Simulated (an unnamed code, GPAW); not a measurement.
An unnamed-code input for a self-consistent single point of Zr2HC (P3m1, 4 atoms in the cell) (DFT, LDA (PW92), plane waves, PAW files made with PBE):

Unnamed-code input:
```yaml
# Zr2HC
crystal:
  lattice:
    - [3.341910, 0.000000, 0.000000]
    - [-1.670955, 2.894179, 0.000000]
    - [0.000000, 0.000000, 5.465100]
  atoms:
    - { symbol: Zr, position: [0.000000, 0.000000, 0.765770] }
    - { symbol: Zr, position: [0.333333, 0.666667, 0.234730] }
    - { symbol: H, position: [0.000000, 0.000000, 0.387680] }
    - { symbol: C, position: [0.666667, 0.333333, 0.995820] }
basis:
  ecutwfc: 30.9 Ry
kpoints:
  mp_grid: { grid: [13, 13, 7] }
hamiltonian:
  xc: lda
  pseudopotentials: { paw: { folder: ./paw }, kind: paw }
scf:
  occupations: { method: fermi_dirac, width: 0.0073 Ry }
output:
  forces: true
  eigenvalues: true
  stress: true
```

**Question.** Translate this input to GPAW.

**Answer.** This is the input that was run; spellings and numerical settings could be chosen otherwise.

```python
from ase import Atoms
from ase.units import GPa
from gpaw import GPAW, PW, FermiDirac

atoms = Atoms(['Zr', 'Zr', 'H', 'C'],
              cell=[[3.341910, 0.000000, 0.000000],
                    [-1.670955, 2.894179, 0.000000],
                    [0.000000, 0.000000, 5.465100]],
              scaled_positions=[[0.000000, 0.000000, 0.765770],
                                [0.333333, 0.666667, 0.234730],
                                [0.000000, 0.000000, 0.387680],
                                [0.666667, 0.333333, 0.995820]],
              pbc=True)

calc = GPAW(mode=PW(950),
            xc='LDA',
            kpts=(13, 13, 7),
            occupations=FermiDirac(0.1),
            nbands=-10,
            convergence={'forces': 0.001},
            symmetry={'symmorphic': False, 'tolerance': 0.0005},
            maxiter=100,
            txt='-')

atoms.calc = calc

energy = atoms.get_potential_energy()
print('Energy (eV):', round(energy, 6))
forces = atoms.get_forces()
print('Forces (eV/Ang):')
print(forces.round(5))
stress = atoms.get_stress()
print('Stress (GPa, Voigt):', (stress / GPa).round(4))
```

Basis, cutoffs, solver keys and any potentials are the target program's own. This input uses DFT LDA (Perdew-Wang 92), plane waves, GPAW PAW datasets LDA (gpaw-data 1.0.1). LDA parametrisations can differ slightly between programs. The width in Ry is rounded to four decimals.

The starting cell comes from a database of computed structures (which also holds hypothetical and non-ambient phases and stackings), without a prior relaxation at this level.
